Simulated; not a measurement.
# Carrier doping in PbSe

Base system: PbSe in the rock salt structure (space group Fm-3m, No. 225).

```xyz
2
Lattice="0.0000 3.0889 3.0889 3.0889 0.0000 3.0889 3.0889 3.0889 0.0000" Properties=species:S:1:pos:R:3 pbc="T T T"
Se     0.0000     0.0000     0.0000
Pb     3.0889     3.0889     3.0889
```

Carriers are added at fixed cell with a uniform background; the Fermi–Dirac width is that of 300 K.

Calculations: r2SCAN, PAW, 500 eV (scalar-relativistic without spin-orbit coupling), earlier PAW set.

Notes on the quantities. Fermi level from band edge: Fermi level relative to the doped band's edge (positive inside the band; to 0.05 eV).

```csv
variant,Fermi level from band edge,gap between the host's bands
undoped,–,0.67 eV
electrons 5.0×10^20 cm⁻³,+0.40 eV,0.66 eV
electrons 7.0×10^20 cm⁻³,+0.45 eV,0.66 eV
electrons 1.0×10^21 cm⁻³,+0.50 eV,0.66 eV
electrons 2.0×10^21 cm⁻³,+0.70 eV,0.64 eV
holes 5.0×10^20 cm⁻³,+0.35 eV,0.68 eV
holes 7.0×10^20 cm⁻³,+0.40 eV,0.69 eV
holes 1.0×10^21 cm⁻³,+0.40 eV,0.70 eV
holes 2.0×10^21 cm⁻³,+0.50 eV,0.72 eV
```

Carriers are added with a uniform compensating background; total energy and stress of such cells depend on the potential's zero and are not compared; many-body gap narrowing is missing at this level. Spin-orbit coupling, missing from the scalar runs, can matter with Pb. No phonon test of stability was made.
